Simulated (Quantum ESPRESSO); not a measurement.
Output of a Quantum ESPRESSO run (abridged):

```
     G-vector sticks info
     --------------------
     sticks:   dense  smooth     PW     G-vecs:    dense   smooth      PW
     Sum         349     283     85                 8617     6159    1099

     bravais-lattice index     =            4
     lattice parameter (alat)  =       5.0405  a.u.
     unit-cell volume          =     180.1348 (a.u.)^3
     number of atoms/cell      =            4
     number of atomic types    =            2
     number of electrons       =        20.00
     number of Kohn-Sham states=           14
     kinetic-energy cutoff     =      40.0000  Ry
     charge density cutoff     =     200.0000  Ry
     scf convergence threshold =      1.0E-09
     mixing beta               =       0.7000
     number of iterations used =            8  plain     mixing
     Exchange-correlation= SLA  PW   PBE  PBE
                           (   1   4   3   4   0   0   0)

     crystal axes: (cart. coord. in units of alat)
               a(1) = (   1.000000   0.000000   0.000000 )
               a(2) = (  -0.500000   0.866025   0.000000 )
               a(3) = (   0.000000   0.000000   1.624189 )

     reciprocal axes: (cart. coord. in units 2 pi/alat)
               b(1) = (  1.000000  0.577350 -0.000000 )
               b(2) = (  0.000000  1.154701  0.000000 )
               b(3) = (  0.000000 -0.000000  0.615692 )

     ./be_pbe_v1.4.uspp.F.UPF
     Pseudo is Ultrasoft, Zval =  4.0
     Using radial grid of  769 points,  6 beta functions with:
     Q(r) pseudized with 10 coefficients,  rinner =    1.000   1.000   1.000
                                                       1.000   1.000

     ./o_pbe_v1.2.uspp.F.UPF
     Pseudo is Ultrasoft + core correction, Zval =  6.0
     Using radial grid of  737 points,  5 beta functions with:
     Q(r) pseudized with  8 coefficients,  rinner =    0.900   0.900   0.900
                                                       0.900   0.900

     atomic species   valence    mass     pseudopotential
     Be                4.00     9.01220     Be( 1.00)
     O                 6.00    15.99900     O ( 1.00)

     12 Sym. Ops. (no inversion) found ( 6 have fractional translation)

   Cartesian axes

     site n.     atom                  positions (alat units)
         1        Be     tau(   1) = (   0.0000000   0.5773503   0.0002599  )
         2        Be     tau(   2) = (   0.5000000   0.2886751   0.8123544  )
         3        O      tau(   3) = (   0.0000000   0.5773503   0.6128715  )
         4        O      tau(   4) = (   0.5000000   0.2886751   1.4249660  )

     number of k points=    24
                       cart. coord. in units 2pi/alat
        k(    1) = (   0.0000000   0.0000000   0.0000000), wk =   0.0102041
        k(    2) = (   0.0000000   0.0000000   0.1539230), wk =   0.0204082
        k(    3) = (   0.0000000   0.0000000  -0.3078459), wk =   0.0102041
   [... 21 lines left out ...]

     Dense  grid:     8617 G-vectors     FFT dimensions: (  24,  24,  40)

     Smooth grid:     6159 G-vectors     FFT dimensions: (  24,  24,  36)

     Initial potential from superposition of free atoms

     starting charge      19.9997, renormalised to      20.0000

     Self-consistent Calculation

     iteration #  1     ecut=    40.00 Ry     beta= 0.70
     Davidson diagonalization with overlap
     ethr =  1.00E-02,  avg # of iterations =  2.8

     total energy              =    -121.38471498 Ry
     estimated scf accuracy    <       0.56069717 Ry

     iteration #  2     ecut=    40.00 Ry     beta= 0.70
     Davidson diagonalization with overlap
     ethr =  2.80E-03,  avg # of iterations =  2.0

     total energy              =    -121.54625839 Ry
     estimated scf accuracy    <       0.31498927 Ry

     iteration #  3     ecut=    40.00 Ry     beta= 0.70
     Davidson diagonalization with overlap
     ethr =  1.57E-03,  avg # of iterations =  2.0

     total energy              =    -121.60206503 Ry
     estimated scf accuracy    <       0.00296773 Ry

   [... 5 blocks of this kind left out ...]

     iteration #  9     ecut=    40.00 Ry     beta= 0.70
     Davidson diagonalization with overlap
     ethr =  1.83E-11,  avg # of iterations =  4.0

     total energy              =    -121.60284961 Ry
     estimated scf accuracy    <          1.4E-09 Ry

     iteration # 10     ecut=    40.00 Ry     beta= 0.70
     Davidson diagonalization with overlap
     ethr =  7.14E-12,  avg # of iterations =  2.4

     End of self-consistent calculation

          k = 0.0000 0.0000 0.0000 (   785 PWs)   bands (ev):

   -89.5820 -89.5787 -12.2226 -10.3128   0.2001   5.6248   5.6248   6.6380
     6.6380   6.6603  14.6810  18.6758  21.2321  21.2323

          k = 0.0000 0.0000 0.1539 (   754 PWs)   bands (ev):

   -89.5808 -89.5788 -12.0018 -10.6740   1.0703   5.5225   5.7655   5.7655
     6.4817   6.4817  15.4403  18.1691  21.3910  21.7868

   [... 22 blocks of this kind left out ...]

     highest occupied, lowest unoccupied level (ev):     6.6603   14.6810

!    total energy              =    -121.60284961 Ry
     estimated scf accuracy    <          3.1E-11 Ry

     The total energy is the sum of the following terms:
     one-electron contribution =     -43.41936811 Ry
     hartree contribution      =      24.78323091 Ry
     xc contribution           =     -25.24873238 Ry
     ewald contribution        =     -77.71798004 Ry

     convergence has been achieved in  10 iterations

     Forces acting on atoms (cartesian axes, Ry/au):

     atom    1 type  1   force =     0.00000000   -0.00000000   -0.00062008
     atom    2 type  1   force =     0.00000000   -0.00000000   -0.00062008
     atom    3 type  2   force =     0.00000000    0.00000000    0.00062008
     atom    4 type  2   force =     0.00000000   -0.00000000    0.00062008

     Total force =     0.001240     Total SCF correction =     0.000002

          total   stress  (Ry/bohr**3)                   (kbar)     P=      119.98
   0.00081361   0.00000000   0.00000000          119.69        0.00        0.00
   0.00000000   0.00081361   0.00000000            0.00      119.69        0.00
   0.00000000   0.00000000   0.00081964            0.00        0.00      120.57

   JOB DONE.
```

Question: Write an input that gives this output.

Answer: Other spellings and defaults could give the same log, and not every line can be read from it. The input that was run (DFT, PBE, plane waves, GBRV 1.5 ultrasoft (PBE) pseudopotentials):

```fortran
&CONTROL
  calculation = 'scf'
  prefix = 'scf'
  outdir = './work'
  pseudo_dir = './'
  tprnfor = .true.
  tstress = .true.
/
&SYSTEM
  ibrav = 4
  celldm(1) = 5.0405368458
  celldm(3) = 1.624189079674
  nat = 4
  ntyp = 2
  ecutwfc = 40
  ecutrho = 200
  occupations = 'fixed'
  nbnd = 14
/
&ELECTRONS
  conv_thr = 1.0d-9
  mixing_beta = 0.7
/
ATOMIC_SPECIES
Be     9.0122  be_pbe_v1.4.uspp.F.UPF
O     15.9990  o_pbe_v1.2.uspp.F.UPF
ATOMIC_POSITIONS {alat}
Be    0.0000000000    0.5773502692    0.0002598703
Be    0.5000000000    0.2886751346    0.8123544101
O     0.0000000000    0.5773502692    0.6128715073
O     0.5000000000    0.2886751346    1.4249660472
K_POINTS {automatic}
7 7 4  0 0 0
```

The starting cell comes from a database of computed structures (which also holds hypothetical and non-ambient phases and stackings), without a prior relaxation at this level. Its lattice was rescaled by a random factor within 2.5 % of one. With a pressure of about 12 GPa the cell is away from its equilibrium volume at this level.
